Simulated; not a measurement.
## Defect calculation: C vacancy + C vacancy + Ca interstitial in diamond

The numbers are results of PBE, PAW (plane waves to 420 eV), not measurements. A supercell of 64 sites (2×2×2 repeats of a cell of 8 atoms) was used; the energies come from a 2×2×2 shifted sampling of its zone. Sites at the start: the C site; C 1.55 Å away; midway between the emptied sites. Finite-size correction: monopole term and site-potential alignment. Dielectric constants: PBE linear response of the host. Host gap at this level: 4.13 eV. Finite-size and sampling errors can reach tenths of an eV here. The semilocal functional narrows the gap, so deep levels can fall outside it. Spin–orbit coupling is left out. Each state is the lowest found from its start.

Formation energies E_f are given with the Fermi level at the valence-band maximum. Chemical conditions: host crystal and elements as references (Δμ(C) = 0.14 eV, Δμ(Ca) = 0.00 eV; Ca taken from its element, since no compound that bounds it was computed at this level; only phases computed here count, gases as isolated molecules at 0 K). Reference phases: C: graphite, Ca: fcc Ca.

The name describes the start; the neighbours show where the atoms ended.

Charges with a result: +1, 0, −1, −2. Others weren't obtained, and one of them could lie lower, also by skipping a charge.

```tsv
charge	moment (μB)	point group	largest move off a lattice site (Å)	neighbours of the last Ca atom of the defect at the end (Å)	image correction with alignment (eV)	E_f, host crystal and elements as references (eV)	above the lowest spin state (eV)
+1†	fractional	–	0.22	C 2.16, C 2.16, C 2.16, C 2.16, C 2.16, C 2.16	0.43	–	0.00
0	0.0	D3d	0.20	C 2.14, C 2.14, C 2.14, C 2.14, C 2.14, C 2.14	0.00	11.88	0.00
0	not spin-polarised	D3d	0.20	C 2.14, C 2.14, C 2.14, C 2.14, C 2.14, C 2.14	0.00	11.88	0.00
−1†	1.0	–	0.20	C 2.14, C 2.14, C 2.14, C 2.14, C 2.14, C 2.14	0.25	–	0.00
−2†	1.0	–	0.20	C 2.14, C 2.14, C 2.14, C 2.14, C 2.14, C 2.14	1.23	–	0.00
−2†	not spin-polarised	–	0.20	C 2.14, C 2.14, C 2.14, C 2.14, C 2.14, C 2.14	1.23	–	0.06
```

† Not settled in this cell, so no level is given: charge +1: fractional moment, a level filled in part; charge −1: a level filled in part; charge −2: a level filled in part.

Point groups are those of the whole cell at tolerances of 0.03 and 0.1 Å ("near" where only the looser one holds); none is given for unsettled states.

Starting moments that weren't kept: charge +1 began with 1 μB and ended with 0.5; charge 0 began with 2 μB and ended with 0.0; charge −2 began with 2 μB and ended with 1.0.

Flagged in the runs: a doubtful potential alignment.

All states together cost very roughly 30 core-minutes.
